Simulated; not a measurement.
KNbO₃ under load, in the nonpolar perovskite structure held by symmetry (space group P4/mmm; the real crystal is ferroelectric, with off-centre Nb, at room temperature), PBEsol with spin-orbit coupling, rigid bands. Condition of this run: biaxial stress xx = yy = -2 GPa (compression positive) (the target of the relaxation). Band gap 1.47 eV, N_c = 2.57e19 cm⁻³ and N_v = 3.75e20 cm⁻³ at 300 K, conductivity masses along x (a = (4.00, 0.00, 0.00) Å; b = (0.00, 4.00, 0.00) Å; c = (0.00, 0.00, 3.98) Å) of 0.450 mₑ (electrons) and 1.90 mₑ (holes). Take k_BT = 0.02585 eV.

Question: What built-in voltage has an abrupt junction with N_A = 1e16 and N_D = 1e18 cm⁻³, all dopants ionised?

Answer: V_bi = E_g/e − (k_BT/e) ln(N_c N_v/(N_A N_D)) = 1.47 − 0.02585 × 13.78 = 1.11 V, for the computed gap.

Question: A film of it is 8 nm thick, with its normal along the direction named. Estimate the confinement energies in an infinite well.

Answer: ħ²π²/(2m t²) = 0.376 eV·nm²/(m/mₑ × t²) gives 13.1 meV for electrons and 3.09 meV for holes, so the gap would widen to about 1.49 eV. Finite barriers and nonparabolic bands lower this, and with several valleys or bands the heaviest mass along the normal sets the lowest level, not this average.

Question: What thermal injection velocity √(2k_BT/πm) limits a ballistic channel along the direction named?

Answer: 8.02e6 cm/s for electrons and 3.90e6 cm/s for holes, a ratio of √(m_h/m_e) = 2.05, for dilute carriers.

Rigid bands with the computed gap, which PBEsol makes too small, and the built-in voltage with it; masses take one relaxation time for all states.
